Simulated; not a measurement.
A 72-atom cell of Ta on the N site in epsilon TaN, charge 0, off equilibrium (a step of a relaxation). Method: PBE, PAW (plane waves to 420 eV). 4×4×4 Γ-centred k-points, no spin polarisation. The relaxation began from host sites. No random moves were made, so the site's symmetry is held.

```
72
Lattice="10.455 0.000 0.000 -5.227 9.054 0.000 0.000 0.000 8.764" Properties=species:S:1:pos:R:3 pbc="T T T"
Ta     0.021    -0.036     0.000
Ta     0.323     3.167     1.582
Ta     2.691     1.514     1.463
Ta    -1.352     2.341     0.000
N      2.078     0.034     0.000
N      1.756     2.801     0.000
Ta    -0.013     0.023     2.900
Ta     0.017     2.977     4.382
Ta     2.684     1.472     4.382
N     -1.026     1.777     2.960
N      2.049     0.014     2.921
N      1.714     2.730     3.014
Ta    -0.013     0.023     5.864
Ta     0.323     3.167     7.182
Ta     2.691     1.514     7.301
N     -1.026     1.777     5.804
N      2.049     0.014     5.843
N      1.714     2.730     5.750
Ta    -2.661     4.609     0.000
Ta    -2.634     7.557     1.463
Ta    -0.028     6.042     1.461
N     -3.676     6.367     0.000
N     -0.557     4.523     0.000
N     -1.073     7.239     0.000
Ta    -2.610     4.521     2.923
Ta    -2.633     7.548     4.382
Ta    -0.021     6.040     4.382
N     -3.639     6.304     2.923
N     -0.558     4.543     2.959
N     -1.060     7.252     2.927
Ta    -2.610     4.521     5.842
Ta    -2.634     7.557     7.301
Ta    -0.028     6.042     7.303
N     -3.639     6.304     5.841
N     -0.558     4.543     5.805
N     -1.060     7.252     5.837
Ta     5.156    -0.053     0.000
Ta     5.236     3.046     1.461
Ta     7.550     1.304     1.582
N      4.249     1.781     0.000
N      7.151    -0.120     0.000
N      6.816     2.743     0.000
Ta     5.190    -0.041     2.949
Ta     5.234     3.039     4.382
Ta     7.868     1.474     4.382
N      4.248     1.775     2.929
N      7.234    -0.119     3.014
N      6.800     2.755     2.959
Ta     5.190    -0.041     5.816
Ta     5.236     3.046     7.303
Ta     7.550     1.304     7.182
N      4.248     1.775     5.835
N      7.234    -0.119     5.750
N      6.800     2.755     5.805
Ta     2.695     4.562     0.000
Ta     2.571     7.481     1.463
Ta     5.227     6.059     1.463
N      1.560     6.265     0.000
N      4.721     4.549     0.000
N      4.159     7.271     0.000
Ta     2.668     4.538     2.949
Ta     2.610     7.466     4.382
Ta     5.234     6.054     4.382
N      1.567     6.263     2.929
N      4.704     4.545     2.927
N      4.191     7.287     2.921
Ta     2.668     4.538     5.816
Ta     2.571     7.481     7.301
Ta     5.227     6.059     7.301
N      1.567     6.263     5.835
N      4.704     4.545     5.837
N      4.191     7.287     5.843
```

Q: Which atoms (counted from 1) feel the largest forces, and how much energy is released by the end of this relaxation?

A: 
```tsv
atom	Fx	Fy	Fz	size (eV/Å)
Ta51	0.47	0.27	0.83	0.99
Ta39	0.47	0.27	-0.83	0.99
Ta2	-0.47	-0.27	-0.83	0.99
Ta14	-0.47	-0.27	0.83	0.99
Ta19	-0.31	0.54	0.00	0.63
Ta1	-0.26	0.44	0.00	0.51
```
Relaxation lowers the energy by 0.18 eV.
